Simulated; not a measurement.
Arrangements of (Ru,Os) (hexagonal close-packed start, 16 atoms, Ru 0.500, Os 0.500; order 0 is random, negative favours unlike neighbours; against end members of that type):

A. Cm cell, first-shell order -0.21, second-shell 0.17
B. Cc cell, first-shell order 0.00, second-shell 0.00
C. Cm cell, first-shell order 0.00, second-shell -0.50

All values below come from PBE (plane waves to 420 eV, PAW). Spin–orbit coupling is left out; the runs are not spin-polarised.

**Question.** Order them by mixing enthalpy, lowest first.

**Answer.** A (-12 meV/site), C (-9 meV/site), B (-6 meV/site)
